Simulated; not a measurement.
AlAs (F-43m), the program with PBEsol with spin-orbit coupling, rigid bands: Condition of this run: hydrostatic pressure -2 GPa (the target of the relaxation). band gap 1.29 eV, N_c = 1.75e19 cm⁻³ and N_v = 2.34e19 cm⁻³ at 300 K, conductivity masses of 0.334 mₑ (electrons) and 0.600 mₑ (holes). Take k_BT = 0.02585 eV.

Task: What built-in voltage has an abrupt junction with N_A = 1e17 and N_D = 1e18 cm⁻³, all dopants ionised?

Result: V_bi = E_g/e − (k_BT/e) ln(N_c N_v/(N_A N_D)) = 1.29 − 0.02585 × 8.32 = 1.07 V. It follows the computed gap one for one.

Task: What thermal injection velocity √(2k_BT/πm) limits a ballistic channel?

Result: 9.31e6 cm/s for electrons and 6.95e6 cm/s for holes, a ratio of √(m_h/m_e) = 1.34, for dilute carriers.

Task: A film of it is 3 nm thick. Estimate the confinement energies in an infinite well.

Result: ħ²π²/(2m t²) = 0.376 eV·nm²/(m/mₑ × t²) gives 125 meV for electrons and 69.6 meV for holes, so the gap would widen to about 1.48 eV. Finite barriers and nonparabolic bands lower this, and with several valleys or bands the heaviest mass along the normal sets the lowest level, not this average.

Rigid, parabolic bands with the computed gap; masses take one relaxation time for all states.
